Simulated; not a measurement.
An input (Kohn–Sham DFT with the PBEsol functional, run with PAW and 420 eV plane waves, without spin-orbit coupling):

Input:
```yaml
crystal:
  lattice:
    - [3.0458119639, 0, 0]
    - [0, 3.0458119639, 0]
    - [0, 0, 8.6771541926]
  atoms:
    - { symbol: Ga, position: [0, 0, 0.7409269497] }
    - { symbol: Ga, position: [0.5, 0.5, 0.5] }
    - { symbol: Ga, position: [0, 0, 0.2590730503] }
    - { symbol: Ga, position: [0.5, 0.5, 0] }
    - { symbol: N, position: [0, 0, 0.5] }
    - { symbol: N, position: [0.5, 0.5, 0.2656787944] }
    - { symbol: B, position: [0, 0, 0] }
    - { symbol: N, position: [0.5, 0.5, 0.7343212056] }
basis: { ecutwfc: 420, ecutrho_ratio: 4, xc_grid: 2, fft_grid_basis: typed }
kpoints: { mp_grid: { grid: [15, 15, 6] } }
hamiltonian:
  xc: pbesol
  dispersion: none
  pseudopotentials: { kind: paw }
scf: { occupations: { method: fermi_dirac, width: 0.05 }, convergence: { dr2_threshold: 0.0000000008 } }
output: { forces: true, stress: true }
checkpoint: { write: state.ck, write_every: 1000 }
```

Q: Which symmetry and how many k-points will the program report, and about how many plane waves at Γ?

A: Space group P4/mmm (ITA 123) with 16 operations, k-points 144 of 1350, and 1557 plane waves at Γ.

Each cell is one ordered arrangement of few atoms, which overstates ordering effects compared with a random alloy. No phonon test of stability was made. All final runs are without spin polarisation. The cell was made from GaN by this change: x(B) = 0.25, 8 atoms, P4/mmm.
